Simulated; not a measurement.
# A short convergence ladder for SrNi2As2 (I4/mmm, 5 atoms in the cell)

```xyz
5
Lattice="-2.0468 2.0468 5.5231 2.0468 -2.0468 5.5231 2.0468 2.0468 -5.5231" Properties=species:S:1:pos:R:3 pbc="T T T"
Sr     0.0000     0.0000     0.0000
Ni     0.0000     2.0468     2.7615
Ni     2.0468     0.0000     2.7615
As     0.0000     0.0000     7.1278
As     0.0000     0.0000     3.9184
```

Base method: LDA (PW92), default PAW files made with PBE (plane waves).

Base settings: basis.ecutwfc = 420 eV; kpoints.mp_grid.grid = 9 9 9; hamiltonian.xc = lda; hamiltonian.pseudopotentials = {kind: paw} (the program's default PAW files); scf.occupations.method = fermi_dirac; scf.occupations.width = 0.1 eV.

**Zone-centre phonons against the cutoff**

In this ladder: phonons.method = dfpt.

The mesh stays at the base's, so the ladder's end is converged at best in this setting alone.

Frequencies are those of the unrelaxed cell, without the LO-TO term of polar crystals. Only the highest one is followed here, which doesn't tell whether the cell as given is stable.

Only quantities that move along the ladder and can be compared are tabulated.

```tsv
basis.ecutwfc	highest zone-centre frequency (cm⁻¹)
210 eV	301.7
295 eV	220.7
355 eV	224.5
420 eV	224.6
```

Coarsest basis.ecutwfc that holds the highest zone-centre frequency within 1 cm⁻¹ of the last step, with all finer ones: 355 eV; the step before is off by 3.9 cm⁻¹.

On the base run: the starting cell comes from a database of computed structures (which also holds hypothetical and non-ambient phases and stackings), without a prior relaxation at this level. Its lattice was rescaled by up to half a per cent. Spin polarisation is off, so a magnetic state, if there is one, cannot be reached. In the base run, with a pressure of about -7 GPa the cell is away from its equilibrium volume at this level.

Keys are those of the program.
